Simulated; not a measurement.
A structure of fcc Ag (0 0 1) on rock-salt PbS (0 0 1) (film strained to the substrate, started from cuts of the bulks and a machine-learned relaxation; slabs Pb6S6 and Ag12, which can lie off the formulas) off equilibrium:

```xyz
24
Lattice="4.2486 0.0000 0.0006 0.0000 4.2486 -0.0019 -0.3496 -1.4296 30.5803" Properties=species:S:1:pos:R:3 pbc="T T T"
Pb     0.0000    -0.0019     4.3849
Pb     2.1194     2.1236     1.3563
Pb     0.0015    -0.0045    10.3318
Pb     2.1254     2.1211     7.3522
Pb     0.0024    -0.0198    16.3331
Pb     2.1263     2.1177    13.3043
S      2.1273     2.1224     4.3055
S      0.0296    -0.0006     1.2799
S      2.1258     2.1200    10.3419
S      0.0012    -0.0032     7.3327
S      2.1267     2.1990    16.3910
S      0.0020     0.0003    13.3773
Ag     2.1274     0.6908    21.0905
Ag     0.0031     2.8147    21.0895
Ag     0.0030     0.6785    19.1592
Ag     2.1272     2.7899    19.0148
Ag     2.1280     0.6970    25.1332
Ag     0.0031     2.8214    25.1266
Ag     0.0034     0.6971    23.1127
Ag     2.1276     2.8204    23.1166
Ag     2.1197     0.6959    29.0839
Ag    -0.0083     2.8200    29.2491
Ag     0.0014     0.6965    27.1549
Ag     2.1267     2.8204    27.1539
```

Level of theory: PBE (plane waves to 420 eV, PAW). Spin–orbit coupling is left out; the runs are not spin-polarised. Its k-point mesh 7×7×1, Fermi–Dirac width 0.05 eV.

What forces act on the atoms (eV/Å, in the order given), and what is the pressure?


| atom | Fx | Fy | Fz |
|---|---|---|---|
| Pb1 | 0.013 | 0.002 | -0.316 |
| Pb2 | -0.066 | -0.005 | 0.065 |
| Pb3 | -0.001 | 0.000 | 0.099 |
| Pb4 | 0.000 | -0.003 | -0.077 |
| Pb5 | -0.001 | -0.098 | -0.032 |
| Pb6 | -0.001 | 0.019 | 0.318 |
| S7 | 0.006 | -0.013 | 0.118 |
| S8 | 0.070 | 0.006 | 0.224 |
| S9 | -0.001 | -0.008 | -0.076 |
| S10 | 0.005 | 0.017 | 0.073 |
| S11 | -0.001 | 0.101 | -0.149 |
| S12 | 0.003 | 0.037 | -0.145 |
| Ag13 | 0.000 | -0.040 | -0.009 |
| Ag14 | 0.001 | 0.000 | -0.004 |
| Ag15 | 0.000 | 0.033 | 0.224 |
| Ag16 | 0.003 | -0.037 | -0.063 |
| Ag17 | 0.001 | -0.007 | -0.035 |
| Ag18 | -0.004 | 0.005 | 0.047 |
| Ag19 | 0.005 | -0.005 | 0.034 |
| Ag20 | -0.005 | -0.006 | -0.045 |
| Ag21 | 0.022 | 0.000 | -0.302 |
| Ag22 | -0.026 | 0.001 | 0.011 |
| Ag23 | 0.001 | -0.001 | 0.035 |
| Ag24 | -0.024 | 0.001 | 0.004 |

Pressure: -0.93 GPa.
